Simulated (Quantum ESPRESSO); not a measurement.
Troubleshooting Quantum ESPRESSO: a failed run on TmMn6Ge6 (P6/mmm, 13 atoms in the cell). The aim is a self-consistent single point with DFT, PBEsol, plane waves, SSSP 1.1.2 efficiency (PBE) pseudopotentials.

The input file:

```fortran
&CONTROL
   calculation = 'scf',
   prefix = 'Tm(MnGe)6',
   outdir = './out',
   pseudo_dir = './',
   tprnfor = .true.,
   tstress = .true.,
/
&SYSTEM
   ibrav = 0,
   celldm(1) = 9.76937735,
   nat = 13,
   ntyp = 3,
   ecutwfc = 50,
   ecutrho = 400,
   occupations = 'smearing',
   smearing = 'marzari-vanderbilt',
   degauss = 0.0073499,
   nspin = 2,
   starting_magnetization(1) = 0.087,
   starting_magnetization(2) = 0.267,
   tot_magnetization = 199,
   input_dft = 'pbesol',
/
&ELECTRONS
   conv_thr = 1e-10,
   mixing_beta = 0.5,
/
ATOMIC_SPECIES
Tm   168.9342  Tm.GGA-PBE-paw-v1.0.UPF
Mn    54.9380  mn_pbe_v1.5.uspp.F.UPF
Ge    72.6300  ge_pbe_v1.4.uspp.F.UPF
ATOMIC_POSITIONS {crystal}
Tm    0.00000000    0.00000000    0.00000000
Mn    0.50000000    0.00000000    0.24900000
Mn    0.50000000    0.50000000    0.24900000
Mn    0.00000000    0.50000000    0.24900000
Mn    0.00000000    0.50000000    0.75100000
Mn    0.50000000    0.50000000    0.75100000
Mn    0.50000000    0.00000000    0.75100000
Ge    0.33333333    0.66666667    0.50000000
Ge    0.66666667    0.33333333    0.50000000
Ge    0.33333333    0.66666667    0.00000000
Ge    0.66666667    0.33333333    0.00000000
Ge    0.00000000    0.00000000    0.34600000
Ge    0.00000000    0.00000000    0.65400000
K_POINTS {automatic}
3 3 2  0 0 0
CELL_PARAMETERS {alat}
   1.00000000     0.00000000     0.00000000
  -0.50000000     0.86602540     0.00000000
   0.00000000     0.00000000     1.56396584
```

The program printed (abridged):

```
     Self-consistent Calculation

     iteration #  1     ecut=    50.00 Ry     beta= 0.50
     Spin Component #  1
     Minimization algorithm failed to find Fermi energy: reverting to bisection
     Possible cause: smearing is larger than the electronic band-gap.

 %%%%%%%%%%%%%%%%%%%%%%%%%%%%%%%%%%%%%%%%%%%%%%%%%%%%%%%%%%%%%%%%%%%%%%%%%%%%%%
     Error in routine efermig (1):
     internal error, cannot bracket Ef
 %%%%%%%%%%%%%%%%%%%%%%%%%%%%%%%%%%%%%%%%%%%%%%%%%%%%%%%%%%%%%%%%%%%%%%%%%%%%%%

     stopping ...
```

**Question.** From the messages shown, name the fault and mend the input.

**Answer.** The fault is a total moment larger than the electron count allows. The moment is the difference of the two channels' electron counts and cannot exceed the total. To fix it, give a possible moment, or leave it free. The program stopped with an error at about iteration 1.

The sound input it was made from differs as follows (other fixes are possible):
```diff
-   tot_magnetization = 199,
```

With that input, the run converged in 31 iterations: free energy E − TS -47378.0245 eV; Fermi level (on the code's own zero) 15.67 eV; pressure -6.53 GPa; largest force (vector length) 0.466 eV/Å; size of the cell's spin moment 12.40 μB (DFT, PBEsol, plane waves, SSSP 1.1.2 efficiency (PBE) pseudopotentials).

On the sound input: the starting cell comes from a database of published, mostly measured structures (it also holds non-ambient and calculated ones), without a prior relaxation at this level. Its lattice was rescaled by a random factor within 2.5 % of one. The magnetic order is the one reached from the typed start; others were not searched systematically. With U or open f shells several self-consistent states can exist. The f electrons are in the valence without U or exact exchange, which can misplace them near the Fermi level. Spin-orbit terms, which matter for f shells, are left out. With a pressure of about -7 GPa the cell is away from its equilibrium volume at this level. Without a gap this mesh is coarse (it stands for a supercell whose shortest vector is 16 Å).
